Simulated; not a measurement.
**How well does each level of theory give the formation enthalpy of L1₂ (Cu3Au-type) Pd3Fe?**

Reference value: -0.166 ± 0.03 eV/atom (measured, 298 K, copied from a table, unchecked, no zero-point or thermal correction; as tabulated in Wang et al. (2021), doi:10.1038/s41598-021-94550-5).

```tsv
level (code)	value (eV/atom)
LDA	-0.049
PBE	-0.102
PBEsol	(withheld)
r²SCAN	-0.165
HSE06	-0.361
PBE0	(withheld)
```

**Question.** What belongs in the gaps?

**Answer.** 
- PBEsol, value (eV/atom): -0.086
- PBE0, value (eV/atom): -0.380

Differences against the reference: LDA +0.117 eV/atom, PBE +0.064 eV/atom, PBEsol +0.080 eV/atom, r²SCAN +0.001 eV/atom, HSE06 -0.195 eV/atom, PBE0 -0.214 eV/atom.

The reference is too small against the doubts on it for a ranking. Within the reference's own bar: r²SCAN.

The measured value isn't corrected to a static lattice, so vibrations enter the comparison. Spin-polarised runs: LDA (parallel moments), PBE (parallel moments), PBEsol (parallel moments), r²SCAN (parallel moments), HSE06 (parallel moments), PBE0 (parallel moments). These are the moments of Pd3Fe. The elements are bcc Fe, started with a moment, and fcc Pd, started without one. Hybrids tend to make Pd ferromagnetic, and a lower magnetic state of Pd would make their formation enthalpies less negative. Each level is taken at its own relaxed cell. Cutoffs and k meshes differ between the levels. The program's density-functional and Hartree–Fock values are scalar-relativistic unless marked +SOC, with PAW data made under PBE.

Differences are worked out from the printed values.
